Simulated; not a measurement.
## Alloy series in MgO

Start from MgO in the rock salt structure (space group Fm-3m, No. 225; a = 4.254 Å).

The other end (x = 1) is CaO in the rock salt structure (space group Fm-3m, No. 225): 14.09 Å³/atom, gap 3.66 eV.

Ca replaces a fraction x of Mg; each row is one arrangement (x, atoms in the cell, starting space group or random), fully relaxed.

Levels (PAW): PBE (420 eV, without spin-orbit coupling); PBEsol (420 eV, no spin-orbit coupling).

The base cell above is that of PBE; each level relaxes its own structures.

```tsv
case	band gap, PBE	band gap, PBEsol
x(Ca) = 0.25, 8 atoms, R-3m	4.15 eV	4.30 eV
x(Ca) = 0.5, 4 atoms, R-3m	4.21 eV	…
x(Ca) = 0.667, 6 atoms, Immm	4.08 eV	…
```

Q: Complete the table.

A: 
- x(Ca) = 0.5, 4 atoms, R-3m, band gap, PBEsol: 4.37 eV
- x(Ca) = 0.667, 6 atoms, Immm, band gap, PBEsol: 4.10 eV

PBE lies below PBEsol in every row, by 0.02 eV to 0.16 eV. They put the cases in the same order.

These are small ordered cells, not random alloys; other orderings at the same x differ. Stability against distortions was not tested.
